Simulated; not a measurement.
Consider AlAs in the zinc blende structure (space group F-43m, No. 216; a = 5.678 Å).

Perturbation: In takes the place of Al on all its sites, then cell and atoms are relaxed.

Levels (PAW): r2SCAN (500 eV, scalar-relativistic without spin-orbit coupling); HSE06+SOC (420 eV, spin-orbit coupling included).

The geometry is relaxed with r2SCAN.

- r2SCAN valence-band top at Γ = 0.00, 0.00, 0.00 eV
- r2SCAN band gap = 0.08 eV

Problem. What does HSE06+SOC give at this geometry for the valence-band top at Γ and band gap?

Solution. The valence-band top at Γ (three highest Kramers pairs, from the VBM) becomes 0.00, 0.00, -0.39 eV (r2SCAN: 0.00, 0.00, 0.00 eV); the band gap increases by 0.15 eV (0.08 eV → 0.23 eV). The threefold valence maximum splits by Δso ≈ 0.39 eV.

Single points use the geometry relaxed with r2SCAN. The spin-orbit shifts are approximate. Stability against distortions was not tested. The zero or small gap of InAs can change with the level of theory.
